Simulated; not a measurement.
## CdTe under load (space group Imm2): band-edge transport data

Here is the system:

```
CELL_PARAMETERS angstrom
      0.04261     3.32254     3.21881
      3.32254     0.04261     3.21881
      3.36515     3.36515     0.00000
ATOMIC_POSITIONS crystal
  Cd 0.00255 0.00255 0.99745
  Te 0.24745 0.24745 0.25255
```

Method: r2SCAN with spin-orbit coupling, rigid bands (plane waves, PAW). Condition of this run: uniaxial stress along [110] of -1 GPa (compression positive) (the target of the relaxation). How the cell was made: cell and atoms relaxed with r2SCAN, then loaded as said.

```json
{
 "band_gap": "0.83 eV",
 "electron conductivity mass (300 K, dilute)": "0.093 mₑ",
 "hole conductivity mass (300 K, dilute)": "0.49 (x), 0.49 (y), 0.41 (z) mₑ",
 "effective density of states N_c (300 K)": "6.5e17 cm⁻³",
 "effective density of states N_v (300 K)": "7.2e18 cm⁻³",
 "density_of_states_mass_electrons": "0.088 mₑ",
 "density_of_states_mass_holes": "0.44 mₑ",
 "Seebeck coefficient, n-type 1e19 cm⁻³, 300 K": "-61 μV/K",
 "Seebeck coefficient, p-type 1e19 cm⁻³, 300 K": "233 μV/K",
 "best p-type power factor at 300 K for τ = 10 fs (best axis; densities from 1e16 to 1e21 cm⁻³ tried, whether or not they can be reached)": "5.5 μW/(cm·K²) at 1e20 cm⁻³"
}
```

Rigid bands; masses and Seebeck coefficients take one relaxation time τ for all states and one kind of carrier; polarons and phonon drag are left out. The hole masses are given along the Cartesian axes. The stress also couples x and y, so that dilute holes are heavier along [110] than along [1-10], though x and y look alike.

This is zinc-blende CdTe, the form stable at room temperature and pressure (space group No. 216), under tension along [110], which lowers its symmetry to Imm2.
